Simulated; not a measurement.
Alloy series in HfO2

Start from HfO2 (space group P4_2/nmc, No. 137; a = 3.604 Å, c = 5.264 Å).

The other end (x = 1) is ZrO₂ (space group P4_2/nmc, No. 137): 11.54 Å³/atom, gap 4.04 eV; this end may not be an ambient phase.

Zr replaces a fraction x of Hf; each row is one arrangement (x, atoms in the cell, starting space group or random), fully relaxed.

Level of theory: PBE/PAW, no spin-orbit coupling.

| case | density | band gap |
|---|---|---|
| base | 10.22 g/cm³ | 4.67 eV |
| x(Zr) = 0.25, 12 atoms, P-4m2 | 9.13 g/cm³ | 4.35 eV |
| x(Zr) = 0.25, 12 atoms, P-42m | 9.13 g/cm³ | [?] |
| x(Zr) = 0.25, 12 atoms, Pmm2 | 9.13 g/cm³ | 4.43 eV |
| x(Zr) = 0.5, 12 atoms, Pban | 8.05 g/cm³ | 4.29 eV |
| x(Zr) = 0.5, 12 atoms, P2_1/m (arrangement A) | 8.05 g/cm³ | 4.25 eV |
| x(Zr) = 0.5, 12 atoms, P2_1/m (arrangement B) | 8.05 g/cm³ | 4.28 eV |
| x(Zr) = 0.75, 12 atoms, Pmm2 | 6.98 g/cm³ | 4.15 eV |
| x(Zr) = 0.75, 12 atoms, Amm2 | 6.98 g/cm³ | 4.15 eV |
| x(Zr) = 0.75, 12 atoms, P-4m2 | 6.98 g/cm³ | 4.12 eV |

**Question.** Complete the table.

**Answer.** 
- x(Zr) = 0.25, 12 atoms, P-42m, band gap: 4.44 eV

Each cell is one ordered arrangement of few atoms, which overstates ordering effects compared with a random alloy. With Hf present, leaving out spin-orbit coupling can change the band edges. No phonon test of stability was made. This is not the structure that HfO2 has at room temperature and ambient pressure. This is not the structure that ZrO2 has at room temperature and ambient pressure.
